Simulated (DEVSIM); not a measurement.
System: abrupt In0.49Ga0.51P p-n junction, at 250 K.

| layer (left to right) | material | thickness (μm) | Nd (cm⁻³) | Na (cm⁻³) | τn (s) | τp (s) |
|---|---|---|---|---|---|---|
| 1 | In0.49Ga0.51P | 27.0 | - | 9.5e16 | 8.8e-8 | 8.8e-8 |
| 2 | In0.49Ga0.51P | 57.0 | 5.4e15 | - | 8.8e-8 | 8.8e-8 |

Left contact: ohmic. Right contact: ohmic. Voltage is applied to the left contact. Recombination: SRH at mid-gap, Auger. Mobility is constant in doping.

Constants are typed, rounded textbook-type inputs, not results; the design itself was drawn at random and stands for no fabricated device. Values at 300 K; Nc and Nv go as T^1.5, mobilities as T to minus their exponent, the gap by Varshni's rule with the affinity fixed.

```csv
parameter,In0.49Ga0.51P
gap (eV),1.89
affinity (eV),4
permittivity,11.8
Nc (cm⁻³),9e17
Nv (cm⁻³),1.3e19
μn (cm²/Vs),1500
μp (cm²/Vs),80
T exponent of μn,1.66
T exponent of μp,2
Cn (cm⁶/s),3e-30
Cp (cm⁶/s),3e-30
Varshni α (eV/K),0.0005
Varshni β (K),250
```

DEVSIM, 1D drift-diffusion, Boltzmann statistics, complete ionisation; no tunnelling, impact ionisation, image-force lowering or self-heating.

Q: Tabulate band edges, carrier densities and field at -20.0 V on the left contact.

A: Energies count from the Fermi level of the right contact; mesh points crowd at the junctions.

```tsv
x (μm)	Ec (eV)	Ev (eV)	n (cm⁻³)	p (cm⁻³)	field (V/cm)
0.000	21.809	19.900	< 1e2	9.5e16	≈ 0
0.05434	21.809	19.900	< 1e2	9.5e16	≈ 0
0.2213	21.809	19.900	< 1e2	9.5e16	≈ 0
0.7756	21.809	19.900	< 1e2	9.5e16	≈ 0
3.738	21.809	19.900	< 1e2	9.5e16	≈ 0
12.24	21.809	19.900	< 1e2	9.5e16	≈ 0
22.34	21.809	19.900	< 1e2	9.5e16	≈ 0
26.03	21.809	19.900	< 1e2	9.5e16	≈ 0
26.72	21.809	19.900	< 1e2	9.5e16	≈ 0
26.93	21.583	19.674	< 1e2	2.6e12	-77000
26.99	20.726	18.816	< 1e2	< 1e2	-180000
27.07	19.447	17.537	< 1e2	< 1e2	-180000
27.27	16.025	14.116	< 1e2	< 1e2	-160000
27.92	7.177	5.268	< 1e2	< 1e2	-110000
31.42	0.104	-1.805	5.4e15	< 1e2	≈ 0
41.48	0.104	-1.805	5.4e15	< 1e2	≈ 0
65.81	0.104	-1.805	5.4e15	< 1e2	≈ 0
78.44	0.104	-1.805	5.4e15	< 1e2	≈ 0
82.84	0.104	-1.805	5.4e15	< 1e2	≈ 0
83.66	0.104	-1.805	5.4e15	< 1e2	≈ 0
83.91	0.104	-1.805	5.4e15	< 1e2	≈ 0
84.00	0.104	-1.805	5.4e15	< 1e2	≈ 0
```
